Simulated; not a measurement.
Computed paths: S vacancy in BaS (Fm-3m), charge state +2

Defect: S vacancy in BaS (Fm-3m), charge state +2. All values below come from PBE, PAW (plane waves to 420 eV).

64-site cell at the relaxed PBE lattice, the Γ point alone, smearing 0.01 eV, spin-restricted, no finite-size correction. Static, classical nuclei. Spin-orbit coupling is left out. The charge state is imposed; whether it is stable for some Fermi level was not computed. Forms of the defect that were not tried may lie lower.

Barriers: single points on a 2×2×2 k-point mesh shifted by half a step at the bands' geometries (they differ from the bands' own by up to 0.28 eV, and are uncertain by about as much).

| Route | Start site over the lowest site run (eV) | Hop (Å) | Forward barrier (eV) | Backward barrier (eV) | Neighbours at the start | Neighbours at the saddle | Saddle order | Forward, on the band's own sampling (eV) |
|---|---|---|---|---|---|---|---|---|
| one S atom jumps into the vacancy from a nearby S site | 0.00 | 4.35 | 1.42 | 1.42 | 2 Ba at 3.16, 2 Ba at 3.22, 2 Ba at 3.28 Å | 2 Ba at 2.85, 2 Ba at 3.30 Å | not checked, on a symmetry element | 1.14 |

Paths come from nudged elastic bands with a climbing image.  A band can be held on a symmetry element, so unchecked saddle points there may be too high.

The whole set of runs took around 1.7 core-hours (rough).
